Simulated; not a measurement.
Start from CoSi (space group P2_13, No. 198; a = 4.431 Å; non-magnetic). Axes: x, y, z lie along the cube axes.

Method: PBE/PAW, no SOC, earlier PAW set.

Strains are applied to the cell and any free atomic positions relax.

One change was made to it. Results:

```tsv
quantity	base	after
energy relative to the base (free energy F)	0 meV/atom	+0.4 meV/atom
shortest interatomic distance	2.317 Å	2.313 Å
pressure (mean of the normal stresses, compression positive)	0.0 GPa	1.3 GPa
```

Problem. Which of these changes matches the shifts?
(A) uniaxial strain ε_zz = +2.59 %
(B) uniaxial strain ε_zz = −0.58 %
(C) uniaxial strain ε_xx = −5.35 %
(D) uniaxial strain ε_xx = +3.67 %
(E) tensor shear ε_xz = −2.70 %

Solution. B, uniaxial strain ε_zz = −0.58 %. For comparison, the energy relative to the base in the other runs: uniaxial strain ε_xx = −5.35 % gives +43 meV/atom; uniaxial strain ε_zz = +2.59 % gives +7.6 meV/atom; uniaxial strain ε_xx = +3.67 % gives +15 meV/atom; tensor shear ε_xz = −2.70 % gives +12 meV/atom.

No phonon test of stability was made. Seeded moments were not kept for the base. All final runs are without spin polarisation.
